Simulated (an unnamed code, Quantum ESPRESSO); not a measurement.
An unnamed-code input for a self-consistent single point of BaNiSn3 (I4mm, 5 atoms in the cell) (DFT, PBEsol, plane waves, PAW files made with PBE):

Unnamed-code input:
```yaml
# BaNiSn3
crystal:
  lattice:
    - [-2.42527900, 2.42527900, 5.51984900]
    - [2.42527900, -2.42527900, 5.51984900]
    - [2.42527900, 2.42527900, -5.51984900]
  atoms:
    - { symbol: Ba, position_ang: [0.00000000, -0.00000000, 0.01081890] }
    - { symbol: Ni, position_ang: [0.00000000, -0.00000000, 7.28421353] }
    - { symbol: Sn, position_ang: [2.42527900, -0.00000000, 2.76091807] }
    - { symbol: Sn, position_ang: [0.00000000, 2.42527900, 2.76091807] }
    - { symbol: Sn, position_ang: [0.00000000, -0.00000000, 4.71748375] }
basis:
  ecutwfc: 420.0
kpoints:
  mp_grid: { grid: [5, 5, 5] }
hamiltonian:
  xc: pbesol
  pseudopotentials: { paw: { folder: ./paw }, kind: paw }
scf:
  occupations: { method: fermi_dirac, width: 0.1 }
output:
  forces: true
  eigenvalues: true
  stress: true
```

Q: Translate this input to Quantum ESPRESSO.

A: One input that does it (others would too):

```fortran
&control
    calculation = 'scf',
    prefix = 'banisn3',
    outdir = './out',
    pseudo_dir = './',
    verbosity = 'high',
    tprnfor = .true.,
    tstress = .true.,
/
&system
    ibrav = 0,
    nat = 5,
    ntyp = 3,
    ecutwfc = 50,
    ecutrho = 400,
    occupations = 'smearing',
    smearing = 'fd',
    degauss = 0.0073499,
/
&electrons
    conv_thr = 1.0d-10,
/
ATOMIC_SPECIES
Ba   137.3270  ba_pbesol_v1.uspp.F.UPF
Ni    58.6934  ni_pbesol_v1.4.uspp.F.UPF
Sn   118.7100  sn_pbesol_v1.4.uspp.F.UPF
ATOMIC_POSITIONS alat
Ba    0.00000000    0.00000000    0.00166479
Ni    0.00000000    0.00000000    1.12087788
Sn    0.37319631    0.00000000    0.42484367
Sn    0.00000000    0.37319631    0.42484367
Sn    0.00000000    0.00000000    0.72591546
K_POINTS automatic
5 5 5  0 0 0
CELL_PARAMETERS angstrom
  -2.42527900     2.42527900     5.51984900
   2.42527900    -2.42527900     5.51984900
   2.42527900     2.42527900    -5.51984900
```

Basis settings and potentials, where a program has them, do not carry over. This input uses DFT, PBEsol, plane waves, GBRV 1.5 ultrasoft (PBESOL) pseudopotentials.

The starting cell comes from a database of computed structures (which also holds hypothetical and non-ambient phases and stackings), without a prior relaxation at this level. Its lattice was rescaled by a random factor within 2.5 % of one.
